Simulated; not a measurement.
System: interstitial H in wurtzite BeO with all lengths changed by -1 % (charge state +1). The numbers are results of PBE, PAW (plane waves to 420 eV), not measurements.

Cell of 72 host sites held at the strained lattice (strain from the relaxed PBE one, atoms relaxed); a 2×2×2 k-point mesh shifted by half a step along c; Fermi-Dirac width 0.01 eV, spin-restricted; finite-size errors left in. Static, classical nuclei. The charge state is imposed; whether it is stable for some Fermi level was not computed. Sites that were not tried may lie lower. The start lies 0.40 eV above the lowest site run (PBE).

Relaxed starting cell (atoms counted from 1):

```
CELL_PARAMETERS angstrom
      8.05407     0.00000     0.00000
     -4.02703     6.97503     0.00000
      0.00000     0.00000     8.72089
ATOMIC_POSITIONS crystal
  Be 0.22508 0.11141 0.24569
  Be 0.22423 0.11214 0.75119
  Be 0.22275 0.44319 0.24889
  Be 0.22296 0.44360 0.75070
  Be 0.22345 0.77619 0.24783
  Be 0.22425 0.77546 0.75207
  Be 0.55618 0.11005 0.24877
  Be 0.55639 0.11048 0.74997
  Be 0.55535 0.44318 0.24788
  Be 0.55503 0.44363 0.75008
  Be 0.55504 0.77620 0.24782
  Be 0.55358 0.77549 0.75202
  Be 0.88862 0.11142 0.24576
  Be 0.89020 0.11212 0.75116
  Be 0.89012 0.44317 0.24789
  Be 0.89091 0.44362 0.75009
  Be 0.88742 0.77264 0.23075
  Be 0.88983 0.77737 0.75055
  Be 0.11371 0.22521 0.50233
  Be 0.11193 0.22157 0.99922
  Be 0.11275 0.55381 0.50055
  Be 0.11190 0.55421 0.99954
  Be 0.13325 0.89147 0.50916
  Be 0.11341 0.88855 0.99722
  Be 0.44657 0.22221 0.49981
  Be 0.44570 0.22148 0.99882
  Be 0.44341 0.55384 0.50055
  Be 0.44462 0.55422 0.99953
  Be 0.44533 0.88824 0.50012
  Be 0.44535 0.88838 0.99970
  Be 0.77795 0.22219 0.49981
  Be 0.77808 0.22148 0.99882
  Be 0.77088 0.53939 0.50408
  Be 0.77752 0.55274 0.99672
  Be 0.76082 0.89147 0.50895
  Be 0.77744 0.88857 0.99721
  O  0.22123 0.10792 0.43837
  O  0.22334 0.11064 0.93839
  O  0.22250 0.44266 0.43843
  O  0.22281 0.44331 0.93867
  O  0.22447 0.77577 0.43834
  O  0.22330 0.77646 0.93880
  O  0.55642 0.11057 0.43843
  O  0.55630 0.11031 0.93808
  O  0.55800 0.44553 0.43805
  O  0.55612 0.44349 0.93758
  O  0.55367 0.77579 0.43831
  O  0.55547 0.77647 0.93878
  O  0.88899 0.10804 0.43837
  O  0.88960 0.11064 0.93837
  O  0.88986 0.44554 0.43805
  O  0.88968 0.44350 0.93759
  O  0.89764 0.79311 0.43243
  O  0.88951 0.77672 0.93815
  O  0.11141 0.22054 0.18866
  O  0.11173 0.22115 0.68876
  O  0.11163 0.55431 0.18862
  O  0.11214 0.55466 0.68836
  O  0.11196 0.88767 0.18671
  O  0.11326 0.88795 0.69010
  O  0.44551 0.22152 0.18827
  O  0.44539 0.22192 0.68748
  O  0.44498 0.55431 0.18861
  O  0.44484 0.55466 0.68835
  O  0.44521 0.88814 0.18855
  O  0.44524 0.88817 0.68829
  O  0.77829 0.22152 0.18826
  O  0.77882 0.22192 0.68749
  O  0.77746 0.55264 0.18672
  O  0.77929 0.55626 0.68660
  O  0.77798 0.88769 0.18669
  O  0.77704 0.88796 0.69003
  H  0.96860 0.93362 0.40906
```
Cell charge +1.

End state 1 differs by these moves (Å; atoms that move under 0.08 Å are left out):

```tsv
atom	element	Δx	Δy	Δz
17	Be	0.00	0.03	-0.71
23	Be	-0.10	0.01	-0.01
24	Be	0.09	0.05	-0.04
34	Be	0.00	-0.10	-0.03
35	Be	0.09	0.01	-0.01
36	Be	-0.09	0.05	-0.03
53	O	0.00	-0.11	0.25
54	O	0.00	0.00	0.11
73	H	-0.03	-1.08	-0.51
```

Q: Estimate the forward and backward barriers to end state 1 that PBE, PAW returns for this input.

A: forward 0.039 eV, backward 0.44 eV; at the saddle point atom 73 has neighbours Be at 1.77, Be at 1.79, Be at 1.91; O at 0.99, O at 1.90, O at 2.06, O at 2.11 Å. The saddle point's order was not checked.
